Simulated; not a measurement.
Results of r²SCAN (plane waves, PAW) for antifluorite Na₂Te.

Run with plane-wave cutoff 560 eV, 8×8×8 k mesh, Fermi–Dirac smearing 0.01 eV, scalar-relativistic PAW data made under PBE.

Computed at the level's own relaxed cell.

Problem. Give the computed bulk modulus, lattice parameter a, band gap and pressure derivative B′ of the bulk modulus.

Solution. 
* **bulk modulus**: 20.7 GPa
* **lattice parameter a**: 7.279 Å
* **band gap**: 2.67 eV
* **pressure derivative B′ of the bulk modulus**: 4.3

Spin–orbit coupling is not included; with these elements it can move the gap by several tenths of an eV or more.

Computed values are for the static lattice.

Cost on a shared machine: roughly 70 core-seconds.
